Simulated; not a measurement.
Take TaC in the rock salt structure (space group Fm-3m, No. 225; a = 4.462 Å) as the base.

Calculations: r2SCAN, no SOC.

For the base:

```
Item       Result
--------  -------
Pressure  0.0 GPa
```

Now apply this change: an isotropic linear strain of −0.48 %; the atoms relax in the strained cell.

**Question.** Estimate the effect on the energy relative to the base.

**Answer.** The energy goes up by 2.5 meV/atom.

**Question.** Estimate the effect on the pressure.

**Answer.** The pressure goes from zero to 5.0 GPa.

No phonon test of stability was made. All final runs are without spin polarisation. An odd electron count without spin: TaC.
